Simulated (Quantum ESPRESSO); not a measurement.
Worked example: self-consistent single point of a (001) slab of CsCaH3 (cut from a parent of space group no. 221; 10 atoms in the cell) in Quantum ESPRESSO

Method of the run: LDA (PW92), PseudoDojo standard norm-conserving (LDA) pseudopotentials (plane waves; Quantum ESPRESSO).

The input file:

```fortran
&control
   calculation = 'scf'
   outdir = './out'
   pseudo_dir = './'
   tprnfor = .true.
   tstress = .true.
/
&system
   ibrav = 6
   celldm(1) = 8.689119458
   celldm(3) = 4.54473906958
   nat = 10
   ntyp = 3
   ecutwfc = 75
   occupations = 'smearing'
   smearing = 'fd'
   degauss = 0.0036749
/
&electrons
   conv_thr = 1.0d-10
   mixing_beta = 0.4
   mixing_mode = 'local-TF'
/
ATOMIC_SPECIES
Cs   132.9055  Cs.upf
Ca    40.0780  Ca.upf
H      1.0080  H.upf
ATOMIC_POSITIONS crystal
Cs    0.000000000    0.000000000    0.444990000
Ca    0.500000000    0.500000000    0.334975000
H     0.500000000    0.000000000    0.334975000
H     0.000000000    0.500000000    0.334975000
H     0.500000000    0.500000000    0.444990000
Cs    0.000000000    0.000000000    0.665025000
Ca    0.500000000    0.500000000    0.555010000
H     0.500000000    0.000000000    0.555010000
H     0.000000000    0.500000000    0.555010000
H     0.500000000    0.500000000    0.665025000
K_POINTS automatic
3 3 1  0 0 0
```

Log, with long lists cut:

```
     G-vector sticks info
     --------------------
     sticks:   dense  smooth     PW     G-vecs:    dense   smooth      PW
     Sum        1789    1789    489               261445   261445   36793

     bravais-lattice index     =            6
     lattice parameter (alat)  =       8.6891  a.u.
     unit-cell volume          =    2981.5099 (a.u.)^3
     number of atoms/cell      =           10
     number of atomic types    =            3
     number of electrons       =        44.00
     number of Kohn-Sham states=           26
     kinetic-energy cutoff     =      75.0000  Ry
     charge density cutoff     =     300.0000  Ry
     scf convergence threshold =      1.0E-10
     mixing beta               =       0.4000
     number of iterations used =            8  local-TF  mixing
     Exchange-correlation= SLA  PW   NOGX NOGC
                           (   1   4   0   0   0   0   0)

     crystal axes: (cart. coord. in units of alat)
               a(1) = (   1.000000   0.000000   0.000000 )
               a(2) = (   0.000000   1.000000   0.000000 )
               a(3) = (   0.000000   0.000000   4.544739 )

     reciprocal axes: (cart. coord. in units 2 pi/alat)
               b(1) = (  1.000000  0.000000  0.000000 )
               b(2) = (  0.000000  1.000000  0.000000 )
               b(3) = (  0.000000  0.000000  0.220035 )

     ./Cs.upf
     Pseudo is Norm-conserving + core correction, Zval =  9.0
     Using radial grid of 2328 points,  8 beta functions with:

     ./Ca.upf
     Pseudo is Norm-conserving + core correction, Zval = 10.0
     Using radial grid of 1724 points,  6 beta functions with:

     ./H.upf
     Pseudo is Norm-conserving, Zval =  1.0
     Using radial grid of 1180 points,  3 beta functions with:

     atomic species   valence    mass     pseudopotential
     Cs                9.00   132.90550     Cs( 1.00)
     Ca               10.00    40.07800     Ca( 1.00)
     H                 1.00     1.00800     H ( 1.00)

      8 Sym. Ops. (no inversion) found

   Cartesian axes

     site n.     atom                  positions (alat units)
         1        Cs     tau(   1) = (   0.0000000   0.0000000   2.0223634  )
         2        Ca     tau(   2) = (   0.5000000   0.5000000   1.5223740  )
         3        H      tau(   3) = (   0.5000000   0.0000000   1.5223740  )
         4        H      tau(   4) = (   0.0000000   0.5000000   1.5223740  )
         5        H      tau(   5) = (   0.5000000   0.5000000   2.0223634  )
         6        Cs     tau(   6) = (   0.0000000   0.0000000   3.0223651  )
         7        Ca     tau(   7) = (   0.5000000   0.5000000   2.5223756  )
         8        H      tau(   8) = (   0.5000000   0.0000000   2.5223756  )
         9        H      tau(   9) = (   0.0000000   0.5000000   2.5223756  )
        10        H      tau(  10) = (   0.5000000   0.5000000   3.0223651  )

     number of k points=     3  Fermi-Dirac smearing, width (Ry)=  0.0037
                       cart. coord. in units 2pi/alat
        k(    1) = (   0.0000000   0.0000000   0.0000000), wk =   0.2222222
        k(    2) = (   0.0000000   0.3333333   0.0000000), wk =   0.8888889
        k(    3) = (   0.3333333   0.3333333   0.0000000), wk =   0.8888889

     Dense  grid:   261445 G-vectors     FFT dimensions: (  48,  48, 225)

     Initial potential from superposition of free atoms

     starting charge      43.9295, renormalised to      44.0000

     negative rho (up, down):  6.051E-05 0.000E+00

     Self-consistent Calculation

     iteration #  1     ecut=    75.00 Ry     beta= 0.40
     Davidson diagonalization with overlap
     ethr =  1.00E-02,  avg # of iterations =  7.7

     total energy              =    -255.67148808 Ry
     estimated scf accuracy    <       0.78754557 Ry

     iteration #  2     ecut=    75.00 Ry     beta= 0.40
     Davidson diagonalization with overlap
     ethr =  1.79E-03,  avg # of iterations =  3.3

     total energy              =    -255.55574567 Ry
     estimated scf accuracy    <       0.39906754 Ry

     iteration #  3     ecut=    75.00 Ry     beta= 0.40
     Davidson diagonalization with overlap
     ethr =  9.07E-04,  avg # of iterations =  3.3

     total energy              =    -255.59381868 Ry
     estimated scf accuracy    <       0.08865466 Ry

   [... 21 blocks of this kind left out ...]

     iteration # 25     ecut=    75.00 Ry     beta= 0.40
     Davidson diagonalization with overlap
     ethr =  4.27E-13,  avg # of iterations =  4.0

     negative rho (up, down):  2.791E-07 0.000E+00

     total energy              =    -255.58279183 Ry
     estimated scf accuracy    <          1.4E-10 Ry

     iteration # 26     ecut=    75.00 Ry     beta= 0.40
     Davidson diagonalization with overlap
     ethr =  3.18E-13,  avg # of iterations =  3.3

     End of self-consistent calculation

          k = 0.0000 0.0000 0.0000 ( 32545 PWs)   bands (ev):

   -40.3106 -39.6579 -21.7709 -21.6622 -21.4787 -21.4787 -21.2995 -20.9180
   -20.9180 -20.8972  -8.7285  -8.3359  -8.3359  -8.2022  -7.9509  -7.9509
    -3.6593  -2.8289  -1.9132  -1.7481  -1.4855  -1.4667   2.1832   2.4197
     3.6475   3.6600

          k = 0.0000 0.3333 0.0000 ( 32690 PWs)   bands (ev):

   -40.3100 -39.6573 -21.7554 -21.6569 -21.5041 -21.4778 -21.2803 -20.9314
   -20.9169 -20.9028  -8.6858  -8.6491  -8.3416  -8.3076  -8.1332  -7.9186
    -2.8107  -2.5197  -1.6903  -1.5630  -1.4284  -0.9732   2.2046   2.7129
     2.9677   3.3088

          k = 0.3333 0.3333 0.0000 ( 32743 PWs)   bands (ev):

   -40.3095 -39.6567 -21.7388 -21.6549 -21.4996 -21.4961 -21.2654 -20.9377
   -20.9338 -20.9035  -8.6331  -8.6001  -8.5908  -8.2767  -8.2390  -8.0781
    -2.3649  -1.9793  -1.6294  -1.5921  -1.2913  -1.1927   2.4335   2.6645
     2.7877   3.2147

     the Fermi energy is     0.6467 ev

!    total energy              =    -255.58279183 Ry
     estimated scf accuracy    <          6.4E-11 Ry
     smearing contrib. (-TS)   =      -0.00000000 Ry
     internal energy E=F+TS    =    -255.58279183 Ry

     The total energy is F=E-TS. E is the sum of the following terms:
     one-electron contribution =    -773.29248928 Ry
     hartree contribution      =     389.46134094 Ry
     xc contribution           =     -60.42595941 Ry
     ewald contribution        =     188.67431592 Ry

     convergence has been achieved in  26 iterations

     Forces acting on atoms (cartesian axes, Ry/au):

     atom    1 type  1   force =     0.00000000    0.00000000   -0.00450836
     atom    2 type  2   force =     0.00000000    0.00000000    0.01735621
     atom    3 type  3   force =     0.00000000    0.00000000    0.00082305
     atom    4 type  3   force =     0.00000000    0.00000000    0.00082305
     atom    5 type  3   force =     0.00000000    0.00000000   -0.00567811
     atom    6 type  1   force =     0.00000000    0.00000000   -0.00724350
     atom    7 type  2   force =     0.00000000    0.00000000    0.00266942
     atom    8 type  3   force =     0.00000000    0.00000000    0.00071838
     atom    9 type  3   force =     0.00000000    0.00000000    0.00071838
     atom   10 type  3   force =     0.00000000    0.00000000   -0.00567851

     Total force =     0.021167     Total SCF correction =     0.000011

          total   stress  (Ry/bohr**3)                   (kbar)     P=      -12.26
  -0.00009524   0.00000000   0.00000000          -14.01        0.00        0.00
   0.00000000  -0.00009524   0.00000000            0.00      -14.01        0.00
   0.00000000   0.00000000  -0.00005961            0.00        0.00       -8.77

   JOB DONE.
```

The run converged in 26 iterations.

The starting cell comes from a database of computed structures (which also holds hypothetical and non-ambient phases and stackings), without a prior relaxation at this level. The slab is cut from that crystal, and its faces are unrelaxed. Its lattice was rescaled by up to half a per cent. The two faces of this cut differ, and no dipole correction was used.

Cost on one core of a shared machine: roughly 3 min.
